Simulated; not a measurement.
Start of a relaxation of (ZnSe)6/(CuI)12 zinc blende (110) superlattice on ZnSe:

```yaml
crystal:
  lattice:
    - [4.05397, 0.00000, 0.00000]
    - [0.00000, 5.73216, 0.00000]
    - [0.00000, 0.00000, 38.93504]
  atoms:
    - { symbol: Zn, position: [0.00000, 0.00000, 0.00000] }
    - { symbol: Se, position: [0.50000, 0.25000, 0.00000] }
    - { symbol: Zn, position: [0.50000, 0.50000, 0.05206] }
    - { symbol: Se, position: [0.00000, 0.75000, 0.05206] }
    - { symbol: Zn, position: [0.00000, 0.00000, 0.10412] }
    - { symbol: Se, position: [0.50000, 0.25000, 0.10412] }
    - { symbol: Zn, position: [0.50000, 0.50000, 0.15618] }
    - { symbol: Se, position: [0.00000, 0.75000, 0.15618] }
    - { symbol: Zn, position: [0.00000, 0.00000, 0.20824] }
    - { symbol: Se, position: [0.50000, 0.25000, 0.20824] }
    - { symbol: Zn, position: [0.50000, 0.50000, 0.26030] }
    - { symbol: Se, position: [0.00000, 0.75000, 0.26030] }
    - { symbol: Cu, position: [0.00000, 0.00000, 0.31499] }
    - { symbol: I, position: [0.50000, 0.25000, 0.31499] }
    - { symbol: Cu, position: [0.50000, 0.50000, 0.37229] }
    - { symbol: I, position: [0.00000, 0.75000, 0.37229] }
    - { symbol: Cu, position: [0.00000, 0.00000, 0.42959] }
    - { symbol: I, position: [0.50000, 0.25000, 0.42959] }
    - { symbol: Cu, position: [0.50000, 0.50000, 0.48689] }
    - { symbol: I, position: [0.00000, 0.75000, 0.48689] }
    - { symbol: Cu, position: [0.00000, 0.00000, 0.54420] }
    - { symbol: I, position: [0.50000, 0.25000, 0.54420] }
    - { symbol: Cu, position: [0.50000, 0.50000, 0.60150] }
    - { symbol: I, position: [0.00000, 0.75000, 0.60150] }
    - { symbol: Cu, position: [0.00000, 0.00000, 0.65880] }
    - { symbol: I, position: [0.50000, 0.25000, 0.65880] }
    - { symbol: Cu, position: [0.50000, 0.50000, 0.71611] }
    - { symbol: I, position: [0.00000, 0.75000, 0.71611] }
    - { symbol: Cu, position: [0.00000, 0.00000, 0.77341] }
    - { symbol: I, position: [0.50000, 0.25000, 0.77341] }
    - { symbol: Cu, position: [0.50000, 0.50000, 0.83071] }
    - { symbol: I, position: [0.00000, 0.75000, 0.83071] }
    - { symbol: Cu, position: [0.00000, 0.00000, 0.88802] }
    - { symbol: I, position: [0.50000, 0.25000, 0.88802] }
    - { symbol: Cu, position: [0.50000, 0.50000, 0.94532] }
    - { symbol: I, position: [0.00000, 0.75000, 0.94532] }
```

Calculation: PBE (plane waves to 420 eV, PAW). Scalar-relativistic, without spin–orbit coupling. Its k-point mesh 6×4×1, Fermi–Dirac width 0.01 eV.

Held fixed: cell quantities a, b, angles; free forces relaxed under 0.02 eV/Å.

**Question.** What does it relax into, and how much energy is released?

**Answer.** The energy falls by 0.874 eV, and the end has space group Pmn2_1, which the start had and the run cannot lower.

```yaml
crystal:
  lattice:
    - [4.05397, 0.00000, 0.00000]
    - [0.00000, 5.73216, 0.00000]
    - [0.00000, 0.00000, 39.39362]
  atoms:
    - { symbol: Zn, position: [0.00000, 0.01543, 0.00521] }
    - { symbol: Se, position: [0.50000, 0.25127, 0.00043] }
    - { symbol: Zn, position: [0.50000, 0.49340, 0.05226] }
    - { symbol: Se, position: [0.00000, 0.74306, 0.05331] }
    - { symbol: Zn, position: [0.00000, 0.99453, 0.10483] }
    - { symbol: Se, position: [0.50000, 0.24462, 0.10413] }
    - { symbol: Zn, position: [0.50000, 0.49453, 0.15548] }
    - { symbol: Se, position: [0.00000, 0.74462, 0.15617] }
    - { symbol: Zn, position: [0.00000, 0.99340, 0.20805] }
    - { symbol: Se, position: [0.50000, 0.24306, 0.20699] }
    - { symbol: Zn, position: [0.50000, 0.51543, 0.25509] }
    - { symbol: Se, position: [0.00000, 0.75127, 0.25987] }
    - { symbol: Cu, position: [0.00000, 0.97119, 0.31068] }
    - { symbol: I, position: [0.50000, 0.25845, 0.31486] }
    - { symbol: Cu, position: [0.50000, 0.49001, 0.37171] }
    - { symbol: I, position: [0.00000, 0.76800, 0.37088] }
    - { symbol: Cu, position: [0.00000, 0.98791, 0.42855] }
    - { symbol: I, position: [0.50000, 0.26630, 0.42898] }
    - { symbol: Cu, position: [0.50000, 0.48887, 0.48645] }
    - { symbol: I, position: [0.00000, 0.76683, 0.48625] }
    - { symbol: Cu, position: [0.00000, 0.98848, 0.54380] }
    - { symbol: I, position: [0.50000, 0.26653, 0.54391] }
    - { symbol: Cu, position: [0.50000, 0.48856, 0.60143] }
    - { symbol: I, position: [0.00000, 0.76658, 0.60136] }
    - { symbol: Cu, position: [0.00000, 0.98856, 0.65887] }
    - { symbol: I, position: [0.50000, 0.26658, 0.65895] }
    - { symbol: Cu, position: [0.50000, 0.48848, 0.71650] }
    - { symbol: I, position: [0.00000, 0.76653, 0.71640] }
    - { symbol: Cu, position: [0.00000, 0.98887, 0.77385] }
    - { symbol: I, position: [0.50000, 0.26683, 0.77405] }
    - { symbol: Cu, position: [0.50000, 0.48791, 0.83176] }
    - { symbol: I, position: [0.00000, 0.76630, 0.83132] }
    - { symbol: Cu, position: [0.00000, 0.99001, 0.88859] }
    - { symbol: I, position: [0.50000, 0.26800, 0.88942] }
    - { symbol: Cu, position: [0.50000, 0.47119, 0.94962] }
    - { symbol: I, position: [0.00000, 0.75845, 0.94544] }
```
